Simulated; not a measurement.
Surface: C(100) 2x1 dimer surface, 2 rows of 3 dimers, 6 layers, bottom layer H-capped and fixed, every top atom capped by H; cell 10.1 x 7.5 Å; about 4 Å thick over the host's atoms, 24 atoms held. Method: PBE-D3(BJ) (plane waves to 420 eV, PAW). k mesh 1 x 2 x 1. The slab states were run without spin polarisation. A thicker slab, a larger cell or a denser mesh can move such energies by a tenth of an eV or more. All energies are electronic energies at 0 K, without vibrations. Each state was relaxed from one prepared geometry.

End state of this step: SiF4 swaps a ligand for the surface H: the ligand goes to C, H to Si. Atoms near the product:

```csv
atom,x (Å),y (Å),z (Å)
H(14),3.133,8.177,7.373
H(30),3.132,10.688,7.370
C(48),6.098,8.172,6.360
C(49),7.742,8.174,6.358
H(62),8.165,8.172,7.370
H(63),5.669,8.166,7.367
H(78),8.136,10.689,7.378
H(79),6.462,10.392,10.178
H(94),8.167,5.661,7.372
H(95),5.676,5.663,7.374
Si(a0),6.008,9.021,10.431
F(a1),5.980,8.723,11.993
F(a2),6.986,7.962,9.757
F(a3),4.545,8.760,9.868
F(a4),5.586,10.687,7.646
```

What energy does it take to move SiHF3 into the gas, one a cell, with the surface relaxed behind it, and what are its closest contacts before it leaves?

0.23 eV. Its closest contacts to the rest of the cell: F(a2)...H(62) 2.67 Å, H(79)...F(a4) 2.70 Å, F(a2)...H(63) 2.74 Å.
